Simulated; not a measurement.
System: antifluorite K2O. Method: r²SCAN0 (plane waves, PAW).

Settings: plane-wave cutoff 520 eV, 8×8×8 k mesh, Fermi–Dirac smearing 0.01 eV, scalar-relativistic PAW data made under PBE.

Energies at three volumes about the minimum:

```json
[
 {"V (Å³/atom)": "20.557", "E − E_lowest (meV/atom)": "1.47"},
 {"V (Å³/atom)": "21.294", "E − E_lowest (meV/atom)": "0.00"},
 {"V (Å³/atom)": "21.612", "E − E_lowest (meV/atom)": "1.08"}
]
```

Fit a parabola by hand: where is the minimum, what lattice constant follows, and what is the bulk modulus?

Slopes: (0.00 − 1.47)/(21.294 − 20.557) = -1.995 and (1.08 − 0.00)/(21.612 − 21.294) = 3.396 meV/Å³. Curvature E″ = 2 × (3.396 − (-1.995))/(21.612 − 20.557) = 10.220 meV/Å⁶. From the middle of the first interval, the slope vanishes at V0 = 20.9255 − (-1.995)/10.220 = 21.121 Å³/atom. B = V0 E″ = 21.121 × 10.220 meV/Å³ × 0.1602 GPa per meV/Å³ = 34.6 GPa. With 12 atoms in the cube, a = (12 × 21.121)^(1/3) = 6.328 Å. The full Birch–Murnaghan fit to all volumes gives V0 = 21.109 Å³/atom and B0 = 34.9 GPa.

Measured, for comparison: lattice constant a 6.440 Å (temperature not stated, not corrected to a static lattice; as tabulated in Syrotyuk et al. (2015), arXiv:1510.06546).

The program is an electronic-structure code.
